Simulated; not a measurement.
CsCl-type RhAl: properties by level of theory

| level (code) | lattice parameter a (Å) | formation enthalpy (eV/atom) |
|---|---|---|
| PBE-D3(BJ) | 2.969 | -1.117 |
| PBE-D4 | 2.967 | -1.108 |
| rVV10 | 3.017 | -1.042 |
| r²SCAN-D4 | 2.968 | -1.176 |
| r²SCAN+rVV10 | 2.971 | -1.154 |

The program's density-functional and Hartree–Fock values are scalar-relativistic unless marked +SOC, with PAW data made under PBE.

The crystal itself was run without spin with PBE-D3(BJ), PBE-D4, rVV10, r²SCAN-D4, r²SCAN+rVV10; a magnetic state was not tried in these runs.

The computed numbers hold no vibrational or temperature effects.

The cell was made by putting Rh and Al into the CsCl prototype, which is the known structure type of RhAl, and was relaxed at each level.

The program is a code for electronic structure.
